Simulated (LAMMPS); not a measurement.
LAMMPS 22 Jul 2025, classical MD, Tersoff (SiO.tersoff): SiO2, 12288 atoms.

```
Item                                                                                                       Result
-----------------------------------------------  ----------------------------------------------------------------
task                                                                                                      MD, nve
potential                                                                                    Tersoff, SiO.tersoff
copies of the repeat unit                                                                                   8×8×8
shape (slab and sphere leave vacuum in the box)                                                              bulk
neighbor skin                                                                                                 2 Å
neigh_modify                                                                            every 1 delay 0 check yes
newton                                                                                               on (default)
atom_modify sort (bins of 2 Å where set)                                                           1000 (default)
comm_style                                                                                        brick (default)
box                                                                                          58.4 × 58.4 × 58.4 Å
start                                            generated ideal β-cristobalite lattice, warmed in an untimed run
```

All runs start from one configuration, warmed at this fixed volume for 1000 steps under a thermostat at 300 K. The run at the shortest step has a mean temperature of 311 K and a mean pressure of -0.7 GPa.

Each run covers about 2.0 ps at constant energy (mean temperature 311 K at the shortest step); σ is the standard deviation over the printed steps. Each setting ran once; only counts and results are compared.

Steps tried: 0.5 fs, 1 fs, 2 fs, 2.5 fs, 4 fs, 5 fs, 8 fs, 10 fs, 16 fs, 20 fs, 32 fs.

Question: What is the longest step at which the total energy fluctuates by under 10 % of the kinetic energy's fluctuation?

Answer: 4 fs. The run fails or blows up at 8 fs, 10 fs, 16 fs, 20 fs, 32 fs.

```json
[
 {"time step": "0.5 fs", "σ(E total)/σ(E kinetic)": "0.00068", "last minus first total energy (meV/atom)": "under 0.001", "mean temperature (K)": "311"},
 {"time step": "1 fs", "σ(E total)/σ(E kinetic)": "0.0027", "last minus first total energy (meV/atom)": "−0.0021", "mean temperature (K)": "311"},
 {"time step": "2 fs", "σ(E total)/σ(E kinetic)": "0.011", "last minus first total energy (meV/atom)": "+0.0070", "mean temperature (K)": "309"},
 {"time step": "2.5 fs", "σ(E total)/σ(E kinetic)": "0.017", "last minus first total energy (meV/atom)": "+0.019", "mean temperature (K)": "308"},
 {"time step": "4 fs", "σ(E total)/σ(E kinetic)": "0.074", "last minus first total energy (meV/atom)": "+0.23", "mean temperature (K)": "301"},
 {"time step": "5 fs", "σ(E total)/σ(E kinetic)": "0.17", "last minus first total energy (meV/atom)": "+0.66", "mean temperature (K)": "296"},
 {"time step": "8 fs", "σ(E total)/σ(E kinetic)": "stops: Lost atoms", "last minus first total energy (meV/atom)": "—", "mean temperature (K)": "—"},
 {"time step": "10 fs", "σ(E total)/σ(E kinetic)": "stops: Lost atoms", "last minus first total energy (meV/atom)": "—", "mean temperature (K)": "—"},
 {"time step": "16 fs", "σ(E total)/σ(E kinetic)": "stops: Lost atoms", "last minus first total energy (meV/atom)": "—", "mean temperature (K)": "—"},
 {"time step": "20 fs", "σ(E total)/σ(E kinetic)": "stops: Lost atoms", "last minus first total energy (meV/atom)": "—", "mean temperature (K)": "—"},
 {"time step": "32 fs", "σ(E total)/σ(E kinetic)": "stops: Lost atoms", "last minus first total energy (meV/atom)": "—", "mean temperature (K)": "—"}
]
```

The bar is a choice.
